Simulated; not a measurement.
Starting geometry of a relaxation of a model of amorphous Si24O48Cu, as a machine-learned potential (CHGNet) left it. It is a model cell: composition and starting density were chosen by hand, and all elements were melted together.

```
CELL_PARAMETERS angstrom
     10.32088     0.00000     0.00000
      0.00000    10.32088     0.00000
      0.00000     0.00000    10.32088
ATOMIC_POSITIONS crystal
  Si 0.46156 0.69788 0.49547
  Si 0.72834 0.25577 0.33140
  Si 0.39070 0.52667 0.24214
  Si 0.49494 0.14194 0.95961
  Si 0.12874 0.54482 0.10012
  Si 0.60839 0.60738 0.03939
  Si 0.65548 0.34361 0.59293
  Si 0.12854 0.55038 0.58041
  Si 0.87843 0.64183 0.98191
  Si 0.95643 0.30363 0.13024
  Si 0.25317 0.12495 0.80638
  Si 0.34934 0.37077 0.65756
  Si 0.68914 0.80773 0.60703
  Si 0.29736 0.98237 0.25027
  Si 0.80306 0.09357 0.55564
  Si 0.04166 0.97361 0.66069
  Si 0.26613 0.58320 0.83066
  Si 0.85180 0.55828 0.68531
  Si 0.10724 0.08140 0.04908
  Si 0.89094 0.92763 0.90875
  Si 0.54379 0.89692 0.12004
  Si 0.19069 0.80159 0.46365
  Si 0.43548 0.23317 0.23655
  Si 0.50624 0.68401 0.77648
  O  0.79944 0.69552 0.62319
  O  0.44018 0.60781 0.36852
  O  0.91129 0.31033 0.98203
  O  0.59014 0.23386 0.88314
  O  0.50191 0.53241 0.12732
  O  0.17792 0.01306 0.72665
  O  0.23160 0.00533 0.11039
  O  0.47877 0.61686 0.63269
  O  0.25119 0.58694 0.19457
  O  0.42018 0.21505 0.08041
  O  0.83290 0.31355 0.23056
  O  0.58954 0.21348 0.26696
  O  0.35495 0.45939 0.78809
  O  0.34791 0.12065 0.31068
  O  0.00796 0.64572 0.07353
  O  0.37929 0.37360 0.28061
  O  0.79080 0.12674 0.40098
  O  0.57373 0.01415 0.02743
  O  0.23951 0.43688 0.55975
  O  0.38758 0.06950 0.86798
  O  0.58501 0.59728 0.88349
  O  0.95581 0.09423 0.60131
  O  0.03653 0.16804 0.15951
  O  0.16552 0.62497 0.71631
  O  0.34029 0.79777 0.51835
  O  0.59552 0.76031 0.08421
  O  0.89463 0.57817 0.83727
  O  0.75993 0.56925 0.06262
  O  0.49681 0.34793 0.60302
  O  0.14058 0.65056 0.45670
  O  0.36519 0.70885 0.84729
  O  0.00892 0.96664 0.00546
  O  0.83067 0.79182 0.96252
  O  0.73343 0.45295 0.67670
  O  0.19473 0.53074 0.95823
  O  0.43272 0.89785 0.22536
  O  0.95226 0.89672 0.76591
  O  0.08030 0.87348 0.54749
  O  0.28533 0.23411 0.69970
  O  0.20142 0.88891 0.33159
  O  0.69434 0.36635 0.43997
  O  0.59577 0.81040 0.73874
  O  0.15884 0.16900 0.92683
  O  0.74778 0.94984 0.58448
  O  0.06519 0.41573 0.16205
  O  0.59766 0.77748 0.47956
  O  0.97654 0.50660 0.59991
  O  0.71556 0.20110 0.63223
  Cu 0.75314 0.27205 0.92684
```

The numbers are results of PBE, scalar-relativistic without spin-orbit coupling (plane waves to 420 eV, PAW), not measurements. Sampling: the zone centre alone; Fermi-Dirac width 0.02 eV; collinear spin, started from a total moment of 1 μB (at the end a net moment of 1.0 μB). The cell may change its volume, not its shape.

Cut-offs for bonds: Si-Si 2.60 Å, Si-O 1.90 Å, Si-Cu 2.67 Å, O-O 1.58 Å, O-Cu 2.38 Å, Cu-Cu 2.90 Å. Two cations that share two anions don't count as bonded, nor two that share one unless they lie closer than Si-Si 2.38 Å, Si-Cu 2.60 Å, Cu-Cu 2.82 Å.

Question: What does the relaxation do?

Answer: The energy falls by 10 meV/atom in 18 steps, and the largest force component goes from 0.75 to 0.021 eV/Å. The calculation finished and met its thresholds. The volume changes by -0.1 %, to 1098.8 Å³ (the energy change holds a step of up to some meV/atom where a fresh plane-wave basis is taken at the new cell). Stress components of up to 1.4 GPa stay. Mean coordination at one set of cut-offs (metal atoms count anions alone where O, N, F or Cl are present): Si 3.92 to 3.96, O 2.00 to 2.00, Cu 2.00 to 2.00. A later run seeded with moments kept them.

Question: How do the atoms move (Å, apart from the cell's own change and a common shift)?

Answer: 
| atom | dx | dy | dz |
|---|---|---|---|
| Cu73 | 0.35 | -1.20 | -0.03 |
| O28 | 0.26 | -0.23 | 0.13 |
| O27 | -0.03 | -0.33 | 0.00 |
| Si21 | -0.28 | -0.14 | -0.06 |
| Si20 | -0.04 | 0.25 | 0.10 |
| O42 | -0.16 | -0.07 | 0.14 |
| O57 | -0.06 | 0.20 | 0.07 |
| O60 | -0.11 | -0.15 | 0.10 |
| O69 | -0.12 | 0.06 | -0.15 |
| Si9 | -0.04 | 0.20 | -0.01 |
| O47 | 0.17 | 0.05 | 0.07 |
| O50 | -0.16 | -0.07 | -0.08 |
| O64 | -0.10 | 0.12 | 0.09 |
| O61 | -0.05 | 0.13 | 0.10 |
| O51 | -0.02 | 0.16 | 0.00 |
| O62 | -0.04 | -0.06 | 0.11 |
| O39 | -0.02 | 0.13 | -0.02 |
| O59 | -0.05 | 0.11 | -0.05 |
| O52 | -0.01 | 0.10 | -0.03 |
| Si5 | -0.06 | 0.06 | -0.05 |
| O56 | 0.07 | 0.02 | 0.07 |
| O48 | 0.04 | 0.07 | -0.05 |
| O44 | 0.06 | 0.05 | -0.05 |
| Si6 | -0.03 | -0.07 | -0.06 |
| O45 | -0.01 | -0.07 | -0.06 |
| O29 | -0.01 | -0.08 | -0.04 |
| O38 | 0.08 | -0.02 | -0.01 |
| O25 | 0.03 | 0.05 | -0.06 |
| O31 | 0.08 | -0.02 | 0.01 |
| O72 | 0.05 | 0.06 | 0.03 |
| Si10 | 0.01 | -0.07 | -0.03 |
| Si19 | 0.07 | 0.02 | 0.03 |
| O58 | 0.00 | 0.08 | 0.00 |
| O67 | 0.07 | 0.00 | 0.02 |
| Si18 | 0.01 | 0.07 | 0.01 |
| Si14 | -0.03 | 0.01 | 0.06 |
| Si16 | -0.02 | 0.02 | 0.06 |
| Si22 | -0.04 | 0.03 | 0.04 |
| O34 | 0.01 | 0.05 | -0.04 |
| O33 | -0.03 | -0.03 | -0.04 |
| O36 | 0.03 | 0.04 | -0.03 |
| O32 | -0.01 | 0.00 | -0.05 |
| Si17 | 0.00 | 0.05 | -0.03 |
| O68 | -0.04 | 0.04 | 0.01 |
| Si24 | 0.01 | -0.03 | -0.04 |
| Si7 | 0.03 | 0.04 | 0.02 |
| Si1 | -0.01 | 0.02 | -0.05 |
| O71 | 0.02 | 0.03 | 0.04 |
| O26 | -0.02 | 0.00 | -0.05 |
| O35 | 0.04 | -0.02 | 0.01 |
| Si4 | 0.03 | -0.02 | 0.03 |
| Si3 | -0.02 | -0.03 | -0.03 |
| O49 | -0.01 | 0.01 | -0.04 |
| Si23 | 0.03 | 0.01 | -0.03 |
| O54 | -0.02 | 0.02 | -0.03 |
| O53 | 0.02 | 0.01 | 0.04 |
| O43 | 0.02 | 0.03 | -0.02 |
| O66 | 0.01 | -0.03 | -0.02 |
| O55 | 0.03 | 0.02 | -0.01 |
| O63 | -0.01 | 0.03 | -0.02 |
| Si15 | 0.00 | 0.03 | 0.01 |
| Si8 | 0.01 | 0.03 | -0.02 |
| O70 | -0.01 | 0.02 | -0.02 |
| Si13 | 0.00 | 0.03 | -0.02 |
| Si2 | 0.02 | 0.03 | 0.01 |
| Si11 | 0.02 | 0.02 | -0.01 |
| O41 | -0.02 | 0.02 | 0.02 |
| O65 | 0.00 | 0.03 | 0.01 |
| O37 | -0.02 | 0.02 | 0.01 |
| Si12 | 0.01 | 0.03 | 0.00 |
| O30 | 0.01 | 0.02 | 0.00 |
| O40 | -0.02 | -0.02 | 0.00 |
| O46 | 0.01 | 0.00 | -0.01 |
